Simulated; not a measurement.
## Ti, response to strain

The parent structure is Ti in the hcp (Mg type) structure (space group P6_3/mmc, No. 194; a = 2.9398 Å, c = 4.6540 Å; relaxed with 0.1 eV smearing). Axes: x lies along a and z along c of the hexagonal cell.

Strains are applied to the cell and any free atomic positions relax; under biaxial strain the out-of-plane vector relaxes too.

The values are results of an electronic-structure code, PBE, PAW, cutoff 420 eV, no spin-orbit coupling, not measurements.

Candidates:
(a) biaxial strain +0.50 %, plane normal [001], relaxed out of plane
(b) biaxial strain −0.50 %, plane normal [001], relaxed out of plane
(c) biaxial strain −1.00 %, plane normal [001], relaxed out of plane
(d) biaxial strain −3.00 %, plane normal [001], relaxed out of plane

Task: Order them by out-of-plane strain, lowest first.

Result: (a) biaxial strain +0.50 %, plane normal [001], relaxed out of plane (-0.40 %), (b) biaxial strain −0.50 %, plane normal [001], relaxed out of plane (+0.41 %), (c) biaxial strain −1.00 %, plane normal [001], relaxed out of plane (+0.83 %), (d) biaxial strain −3.00 %, plane normal [001], relaxed out of plane (+2.60 %)

Whether these cells are dynamically stable was not tested. All final runs are without spin polarisation.
